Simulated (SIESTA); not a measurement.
A short convergence ladder for Re (P6_3/mmc, 2 atoms in the cell)

```xyz
2
Lattice="1.3731 -2.3783 0.0000 1.3731 2.3783 0.0000 0.0000 0.0000 4.4377" Properties=species:S:1:pos:R:3 pbc="T T T"
Re     1.3731     0.7928     1.1094
Re     1.3731    -0.7928     3.3283
```

Base method: GGA PBE, numerical atomic orbitals TZP, PseudoDojo PBE standard norm-conserving potentials (rewritten from UPF to PSML) (SIESTA).

Base settings: XC.functional = GGA; XC.authors = PBE; potentials = PseudoDojo PBE standard; PAO.BasisSize = TZP; PAO.EnergyShift = 0.01 Ry; MeshCutoff = 300 Ry; kgrid.MonkhorstPack = 6 6 4; OccupationFunction = MP; OccupationMPOrder = 0; ElectronicTemperature = 1160.45 K.

Core times come from one kind of shared machine, to one figure; runs under 30 s give none.

**The force threshold of a relaxation**

On Re (P-3m1, 2 atoms in the cell): one atom moved by 0.15 angstrom.

In this ladder: MD.TypeOfRun = CG; MD.Steps = 40.

The mesh stays at the base's, so the ladder's end is converged at best in this setting alone.

Only quantities that move along the ladder and can be compared are tabulated.

```csv
MD.MaxForceTol,free energy less the last step's (meV/atom),largest force left (eV/Å),relaxation steps,core time / last (rough)
0.2 eV/Ang,0.10,0.0090,2,0.09
0.1 eV/Ang,0.10,0.0090,2,0.1
0.05 eV/Ang,0.10,0.0090,2,0.1
0.03 eV/Ang,0.10,0.0090,2,0.1
0.02 eV/Ang,0.10,0.0090,2,0.09
0.01 eV/Ang,0.10,0.0090,2,0.08
0.005 eV/Ang,0.14,0.0057,14,0.4
0.001 eV/Ang,0.00,0.0005,31,1
```

Coarsest MD.MaxForceTol that holds the free energy within 0.05 meV/atom: not settled: the last two steps still differ by 0.14 meV/atom, over half the tolerance, so the ladder does not show it. The free energy even rises from 0.01 to 0.005 eV/Ang while the largest force falls. Differences this small are likely ripple from the real-space mesh as the atoms shift against it (the egg-box effect), not energy gained by a tighter threshold.

On the base run: the starting cell has typed, rounded lattice constants, without a prior relaxation at this level. Its lattice was rescaled by up to half a per cent. Spin polarisation is off. Values carry the incompleteness of an atom-centred basis. In the base run, with a pressure of about 9 GPa the cell is away from its equilibrium volume at this level. Without a gap this mesh is coarse (it stands for a supercell whose shortest vector is 16 Å).

Left out of this page: 1 run of the series stopped by limits of time or memory.
